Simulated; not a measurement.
Consider the following.

End structure of the clean (110) surface of RuAl (2x2 supercell, cut with top plane Al + Ru):

```yaml
crystal:
  lattice:
    - [6.00720, 0.00000, 0.00000]
    - [0.00000, 8.49547, 0.00000]
    - [0.00000, 0.00000, 25.50000]
  atoms:
    - { symbol: Al, position: [0.00000, 0.25000, 0.37566] }
    - { symbol: Al, position: [0.00000, 0.75000, 0.37566] }
    - { symbol: Al, position: [0.50000, 0.25000, 0.37566] }
    - { symbol: Al, position: [0.50000, 0.75000, 0.37566] }
    - { symbol: Ru, position: [0.25000, 0.00000, 0.37612] }
    - { symbol: Ru, position: [0.25000, 0.50000, 0.37612] }
    - { symbol: Ru, position: [0.75000, 0.00000, 0.37612] }
    - { symbol: Ru, position: [0.75000, 0.50000, 0.37612] }
    - { symbol: Al, position: [0.00000, 0.00000, 0.45853] }
    - { symbol: Al, position: [0.00000, 0.50000, 0.45853] }
    - { symbol: Al, position: [0.50000, 0.00000, 0.45853] }
    - { symbol: Al, position: [0.50000, 0.50000, 0.45853] }
    - { symbol: Ru, position: [0.25000, 0.25000, 0.45894] }
    - { symbol: Ru, position: [0.25000, 0.75000, 0.45894] }
    - { symbol: Ru, position: [0.75000, 0.25000, 0.45894] }
    - { symbol: Ru, position: [0.75000, 0.75000, 0.45894] }
    - { symbol: Al, position: [0.00000, 0.25000, 0.54147] }
    - { symbol: Al, position: [0.00000, 0.75000, 0.54147] }
    - { symbol: Al, position: [0.50000, 0.25000, 0.54147] }
    - { symbol: Al, position: [0.50000, 0.75000, 0.54147] }
    - { symbol: Ru, position: [0.25000, 0.00000, 0.54106] }
    - { symbol: Ru, position: [0.25000, 0.50000, 0.54106] }
    - { symbol: Ru, position: [0.75000, 0.00000, 0.54106] }
    - { symbol: Ru, position: [0.75000, 0.50000, 0.54106] }
    - { symbol: Al, position: [0.00000, 0.00000, 0.62434] }
    - { symbol: Al, position: [0.00000, 0.50000, 0.62434] }
    - { symbol: Al, position: [0.50000, 0.00000, 0.62434] }
    - { symbol: Al, position: [0.50000, 0.50000, 0.62434] }
    - { symbol: Ru, position: [0.25000, 0.25000, 0.62388] }
    - { symbol: Ru, position: [0.25000, 0.75000, 0.62388] }
    - { symbol: Ru, position: [0.75000, 0.25000, 0.62388] }
    - { symbol: Ru, position: [0.75000, 0.75000, 0.62388] }
```

Slab: 32 atoms, 6.3 Å thick at the start (thin: gaps and levels are the slab's own); k 5x4x1, smearing 0.1 eV, dipole-corrected; 16 atoms held, the rest relaxed; start symmetry kept, larger cells not searched; no spin, no spin-orbit, no U.

Question: Give the work function of the top face at the level PBE.

Answer: 4.71 eV
